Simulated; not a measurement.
Tetragonal perovskite PbTiO₃ was calculated with r²SCAN+SOC (PAW).

Output (set-up and result lines):

```
Crystal: 5 atoms, lattice volume = 66.447 Å³
Basis set: ecut = 560 eV, 2009 PW (Γ), exchange–correlation on 90×90×108 points (27 copies of the dense FFT grid, shifted against one another)
Bands: 54, of which v1, the nominal top of the filled ones, is band 44 counted from 1 (43 counted from 0)
Symmetry: 8 space group operations + 8 with time reversal
k-points: 105 of 800 (time reversal used)
Initial density: superposition of atomic densities (chi_scale 0.1, normalization cell, long waves kept (reshape's long-wave potential 0.01 eV rms))
Functional: x = r2scan, c = r2scan; τ floored in thin density (d = 2e-4 eV/Å³)
spin=Noncollinear: Resta preconditioning applied to the charge; magnetization (m_x, m_y, m_z) channels mix plain (no charge-response kernel on spin).
SCF 1 converged in 12 iterations: F = -16101.372277 eV  dr2 = 5.21e-11
SCF converged after 12 iterations
Free energy (F): -16101.372277 eV
Internal energy: -16101.372277 eV  (E = F + TS)
E sigma→0 (E₀):  -16101.372277 eV
Fermi energy:    10.498162 eV
--- Forces (eV/Å), atoms counted from 1 ---
  atom   1  Ti     0.00000000     0.00000000     0.00060172
  atom   2  Pb     0.00000000     0.00000000    -0.00004882
  atom   3  O      0.00000000     0.00000000    -0.00019376
  atom   4  O      0.00000000    -0.00000000     0.00018037
  atom   5  O     -0.00000000    -0.00000000     0.00018037
--- Stress (GPa, compression-positive) ---
       -0.010761      -0.000000       0.000000
       -0.000000      -0.010761      -0.000000
        0.000000      -0.000000       0.009853
  P = ⅓ Tr σ = -0.0039 GPa (-0.039 kbar)
```

Task: Write an input file that could have produced this run (the log leaves some choices open).

Result: This is not unique; one that fits is 
Input:
```yaml
crystal:
  lattice:
    - [3.8404899261, 0.0, 0.0]
    - [0.0, 3.8404899261, 0.0]
    - [0.0, 0.0, 4.5050496459]
  atoms:
    - { symbol: Ti, position: [0.5, 0.5, 0.5201125235] }
    - { symbol: Pb, position: [0.0, 0.0, -0.0308844724] }
    - { symbol: O, position: [0.5, 0.5, 0.1346346059] }
    - { symbol: O, position: [0.0, 0.5, 0.6250686715] }
    - { symbol: O, position: [0.5, 0.0, 0.6250686715] }
basis:
  ecutwfc: 560
  ecutrho_ratio: 4
  xc_grid: 3
kpoints:
  mp_grid: { grid: [10, 10, 8] }
  band_path:
    path:
      - [0.0, 0.0, 0.0]
      - [0.0, 0.0625, 0.0]
      - [0.0, 0.125, 0.0]
      - [0.0, 0.1875, 0.0]
      - [0.0, 0.25, 0.0]
      - [0.0, 0.3125, 0.0]
      - [0.0, 0.375, 0.0]
      - [0.0, 0.4375, 0.0]
      - [0.0, 0.5, 0.0]
      - [0.0625, 0.5, 0.0]
      - [0.125, 0.5, 0.0]
      - [0.1875, 0.5, 0.0]
      - [0.25, 0.5, 0.0]
      - [0.3125, 0.5, 0.0]
      - [0.375, 0.5, 0.0]
      - [0.4375, 0.5, 0.0]
      - [0.5, 0.5, 0.0]
      - [0.454545, 0.454545, 0.0]
      - [0.409091, 0.409091, 0.0]
      - [0.363636, 0.363636, 0.0]
      - [0.318182, 0.318182, 0.0]
      - [0.272727, 0.272727, 0.0]
      - [0.227273, 0.227273, 0.0]
      - [0.181818, 0.181818, 0.0]
      - [0.136364, 0.136364, 0.0]
      - [0.090909, 0.090909, 0.0]
      - [0.045455, 0.045455, 0.0]
      - [0.0, 0.0, 0.083333]
      - [0.0, 0.0, 0.166667]
      - [0.0, 0.0, 0.25]
      - [0.0, 0.0, 0.333333]
      - [0.0, 0.0, 0.416667]
      - [0.0, 0.0, 0.5]
      - [0.0, 0.0625, 0.5]
      - [0.0, 0.125, 0.5]
      - [0.0, 0.1875, 0.5]
      - [0.0, 0.25, 0.5]
      - [0.0, 0.3125, 0.5]
      - [0.0, 0.375, 0.5]
      - [0.0, 0.4375, 0.5]
      - [0.0, 0.5, 0.5]
      - [0.0625, 0.5, 0.5]
      - [0.125, 0.5, 0.5]
      - [0.1875, 0.5, 0.5]
      - [0.25, 0.5, 0.5]
      - [0.3125, 0.5, 0.5]
      - [0.375, 0.5, 0.5]
      - [0.4375, 0.5, 0.5]
      - [0.5, 0.5, 0.5]
      - [0.454545, 0.454545, 0.5]
      - [0.409091, 0.409091, 0.5]
      - [0.363636, 0.363636, 0.5]
      - [0.318182, 0.318182, 0.5]
      - [0.272727, 0.272727, 0.5]
      - [0.227273, 0.227273, 0.5]
      - [0.181818, 0.181818, 0.5]
      - [0.136364, 0.136364, 0.5]
      - [0.090909, 0.090909, 0.5]
      - [0.045455, 0.045455, 0.5]
      - [0.0, 0.5, 0.083333]
      - [0.0, 0.5, 0.166667]
      - [0.0, 0.5, 0.25]
      - [0.0, 0.5, 0.333333]
      - [0.0, 0.5, 0.416667]
      - [0.5, 0.5, 0.083333]
      - [0.5, 0.5, 0.166667]
      - [0.5, 0.5, 0.25]
      - [0.5, 0.5, 0.333333]
      - [0.5, 0.5, 0.416667]
    npoints: 1
hamiltonian:
  xc: r2scan
  dispersion: none
  pseudopotentials: { kind: paw }
scf:
  occupations: { method: fermi_dirac, width: 0.01 }
  convergence: { dr2_threshold: 0.0000000005 }
output:
  forces: true
  stress: true
  eigenvalues: true
  write_bands: true
magnetization:
  noncollinear: true
  spin_orbit: true
```

The PAW data were made under PBE.

The program is a quantum-chemistry and plane-wave code.
